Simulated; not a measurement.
```
CELL_PARAMETERS angstrom
     15.50000     0.00000     0.00000
      0.00000    16.00000     0.00000
      0.00000     0.00000     6.66631
ATOMIC_POSITIONS crystal
  Cd 0.38964 0.43827 0.00655
  S  0.35556 0.41921 0.36945
  Cd 0.38964 0.56173 0.50655
  S  0.35556 0.58079 0.86945
  Cd 0.50000 0.37654 0.50655
  S  0.50000 0.33842 0.86945
  Cd 0.50000 0.62346 0.00655
  S  0.50000 0.66158 0.36945
  Cd 0.61036 0.43827 0.00655
  S  0.64444 0.41921 0.36945
  Cd 0.61036 0.56173 0.50655
  S  0.64444 0.58079 0.86945
```

These are PBE (plane waves to 420 eV, PAW) values and carry that method's errors. Mesh 1×1×6. No spin polarisation, so a magnetic state wasn't tested. Isolated but for its images some 11 Å away. An idealised model, cut from the bulk lattice. It keeps the symmetry and period of its start, so it need not be a minimum against all distortions.

Question: Tabulate the two highest filled and two lowest empty levels along the axis, from the valence top.

Answer: 
```
k (2π/c)  v2 (eV)  v1 (eV)  c1 (eV)  c2 (eV)
--------  -------  -------  -------  -------
0.000       -0.16     0.00     2.31     3.22
0.042       -0.16    -0.01     2.33     3.21
0.083       -0.16    -0.05     2.38     3.19
0.125       -0.15    -0.11     2.46     3.15
0.167       -0.15    -0.15     2.56     3.11
0.208       -0.16    -0.16     2.68     3.08
0.250       -0.17    -0.17     2.81     3.06
0.292       -0.20    -0.20     2.94     3.05
0.333       -0.23    -0.23     3.06     3.06
0.375       -0.28    -0.28     3.09     3.17
0.417       -0.34    -0.34     3.12     3.23
0.458       -0.41    -0.41     3.17     3.25
0.500       -0.47    -0.47     3.22     3.22
```
